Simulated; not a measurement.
Starting structure for a constructed model of the (111) surface of fcc Au, (√3x√3)R30° layer of Sn, one a cell, on the site that continues the host's stacking (bottom of the slab: a bare face, its two planes held).

```yaml
crystal:
  lattice:
    - [4.40939, 2.54576, 0.00000]
    - [-4.40939, 2.54576, 0.00000]
    - [0.00000, 0.00000, 30.50000]
  atoms:
    - { symbol: Au, position: [0.00000, 0.66667, 0.26532] }
    - { symbol: Au, position: [0.33333, 0.33333, 0.26532] }
    - { symbol: Au, position: [0.66667, 0.00000, 0.26532] }
    - { symbol: Au, position: [0.00000, 0.33333, 0.34402] }
    - { symbol: Au, position: [0.33333, 0.00000, 0.34402] }
    - { symbol: Au, position: [0.66667, 0.66667, 0.34402] }
    - { symbol: Au, position: [0.00000, 0.00000, 0.42271] }
    - { symbol: Au, position: [0.33333, 0.66667, 0.42271] }
    - { symbol: Au, position: [0.66667, 0.33333, 0.42271] }
    - { symbol: Au, position: [0.00000, 0.66667, 0.50141] }
    - { symbol: Au, position: [0.33333, 0.33333, 0.50141] }
    - { symbol: Au, position: [0.66667, 0.00000, 0.50141] }
    - { symbol: Au, position: [0.00000, 0.33333, 0.58010] }
    - { symbol: Au, position: [0.33333, 0.00000, 0.58010] }
    - { symbol: Au, position: [0.66667, 0.66667, 0.58010] }
    - { symbol: Au, position: [0.00000, 0.00000, 0.65879] }
    - { symbol: Au, position: [0.33333, 0.66667, 0.65879] }
    - { symbol: Au, position: [0.66667, 0.33333, 0.65879] }
    - { symbol: Sn, position: [0.00000, 0.66667, 0.73468] }
```

All values below come from PBE (plane waves to 420 eV, PAW).

Model: 19-atom slab, 14.3 Å thick at the start, 9x9x1 mesh, Fermi-Dirac 0.1 eV, dipole correction, 6 atoms held, the rest relaxed; start symmetry kept, larger cells not searched; no spin, no spin-orbit, no U. Held atoms (counted from 1): 1, 2, 3, 4, 5, 6.

Question: Which atoms move most when this structure relaxes, how far, and what energy is gained?

Answer: the energy falls by 0.16 eV. It is one candidate, not shown to be the stable structure of the face. Moves over a fifth of the largest (Å, atoms counted from 1):

| atom | Δx | Δy | Δz |
|---|---|---|---|
| Sn19 | 0.00 | 0.00 | -0.18 |
| Au16 | -0.08 | 0.05 | 0.06 |
| Au17 | 0.08 | 0.05 | 0.06 |
| Au18 | 0.00 | -0.09 | 0.06 |

Path of the relaxation:

| step | E − E_final (eV) | largest force component (eV/Å) |
|---|---|---|
| 1 | 0.163 | 1.044 |
| 2 | 0.011 | 0.176 |
| 3 | 0.001 | 0.027 |
| 4 | 0.000 | 0.012 |
